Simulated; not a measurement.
**The (111) surface of fcc Pd in its 1x1 cell, outermost plane spacing 2.28 Å in the ideal cut**

These are PBE (plane waves to 420 eV, PAW) values and carry that method's errors.

Set-up: 6 atoms, 11.4 Å thick at the start; mesh 15x15x1; 0.1 eV smearing; dipole correction on; all atoms relaxed; symmetry of the start imposed; no spin, no spin-orbit, no U.

- surface energy (mean of both faces): 86 meV/Å²
- surface energy before relaxation: 1.37 J/m²
- work function of the top face: 5.21 eV
- energy released by relaxation: 0.000 eV
- cost: roughly 23 core-seconds
